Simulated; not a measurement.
Bader charge (e) of the atoms of the slab's upper half, from the top down, for a constructed model of the (110) surface of bcc W, a pseudomorphic layer of Si in the host's stacking (bottom of the slab: a bare face, its two planes held).

Calculation: PBE (plane waves to 420 eV, PAW).

Slab: 7 atoms, 13.6 Å thick at the start with caps and adatoms (thin: gaps and levels are the slab's own); k 14x14x1, smearing 0.1 eV, dipole-corrected; 2 atoms held, the rest relaxed; symmetry of the start imposed; no spin, no spin-orbit, no U. It is one candidate, not shown to be the stable structure of the face.

| atom | depth (Å) | Bader charge (e) |
|---|---|---|
| Si7 | 0.00 | -0.05 |
| W6 | 2.09 | 0.02 |
| W5 | 4.33 | 0.03 |
| W4 | 6.58 | 0.01 |
